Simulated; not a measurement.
Surface: beta-cristobalite SiO2(100) with geminal silanols, 2x2 cell, lowest Si atoms H-capped and held; cell 10.3 x 10.3 Å; in-plane lattice constant set by hand; about 5 Å thick over the host's atoms, 20 atoms held. Level of theory: PBE-D3(BJ) (plane waves to 420 eV, PAW). Sampling: 1x1x1 k points. The slab states were run without spin polarisation. Slab thickness, cell and mesh are as stated and are not converged limits. Energies are static: no zero-point or thermal part. Each state was relaxed from one prepared geometry.

One SiHCl3 a cell is brought to beta-cristobalite SiO2(100) with geminal silanols. Relaxed result near the molecule:

```
atom    x (Å)   y (Å)  z (Å)
------  -----  ------  -----
Si(2)   5.299  10.678  5.769
Si(3)   5.261   5.506  5.745
O(17)   4.933   9.356  4.881
O(19)   5.719   6.761  4.811
H(37)   1.476   9.616  7.216
O(46)   6.636  10.379  6.706
H(47)   6.423  10.242  7.646
H(49)   6.369   4.926  7.601
O(50)   4.026   5.895  6.725
Si(a0)  4.620   7.991  8.825
Cl(a1)  2.570   8.035  8.907
Cl(a2)  5.289   6.321  9.806
Cl(a3)  5.355   9.627  9.845
H(a4)   5.135   8.080  7.454
```

Q: What is the adsorption energy against the free SiHCl3 and the slab before, and how much of it is dispersion?

A: -0.45 eV (negative: bound); the D3 term gives -0.39 eV of it. Its closest contacts to the rest of the cell: Cl(a3)...H(47) 2.52 Å, H(a4)...H(47) 2.52 Å, H(a4)...O(50) 2.56 Å.

The cristobalite slab is an idealised model of a hydroxylated silica surface, not a relaxed bulk phase.
